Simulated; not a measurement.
# Effect of uniaxial stress, 2 GPa compression along x on AlAs

The parent structure is AlAs in the zinc blende structure (space group F-43m, No. 216; a = 5.674 Å). Axes: x, y, z lie along the cube axes.

Perturbation: uniaxial stress, 2 GPa compression along x; all other stress components relax to zero.

Computed with PBEsol (PAW, scalar-relativistic without spin-orbit coupling), earlier PAW set. Settings: 10×10×10 k-points, 0.05 eV Fermi–Dirac smearing.

| quantity | base | changed | shift |
|---|---|---|---|
| volume per atom | 22.84 Å³ | 22.62 Å³ | -0.22 Å³ |
| space group | F-43m (No. 216) | I-4m2 (No. 119) | – |
| shortest interatomic distance | 2.457 Å | 2.450 Å | -0.007 Å |
| energy relative to the base (free energy F) | 0 meV/atom | +4.5 meV/atom | +4.5 meV/atom |
| band gap | 1.34 eV | 1.08 eV | -0.267 eV |
| gap character | – | indirect, Γ → M | – |
| smallest direct gap | 1.91 eV | 1.85 eV | -0.06 eV |
| electron mass | 0.86 mₑ along k, 0.23 mₑ across (at X) | 0.86 mₑ along k, 0.25 mₑ across (at M, the cubic cell's X point along x) | – |
| hole mass | – | 0.11 mₑ along x, 0.45 mₑ across (at Γ) | – |
| valence-band top at Γ (three highest levels, from the VBM) | 0.00, 0.00, 0.00 eV | 0.00, -0.19, -0.19 eV | – |
| strain response (xx, yy, zz) | – | (−3.02, +1.06, +1.06) % | – |
| secant Young's modulus along x | – | 66 GPa | – |
| mean lateral Poisson ratio | – | 0.35 | – |

Final structure:

```yaml
crystal:
  lattice:
    - [0.00000, 2.86716, 2.86716]
    - [2.75135, 0.00000, 2.86716]
    - [2.75135, 2.86716, 0.00000]
  atoms:
    - { symbol: As, position: [0.75000, 0.75000, 0.75000] }
    - { symbol: Al, position: [0.00000, 0.00000, 0.00000] }
```

Cost of the whole job for the changed cell (relaxation, final SCF and bands): around 40 core-seconds (rough).

Effective masses come from finite differences of ±0.01 Å⁻¹. Along k means along the line from Γ to the band edge. Beyond what the load breaks, stability against distortions was not tested. Labels are those of the standard path for the cell's own space group.
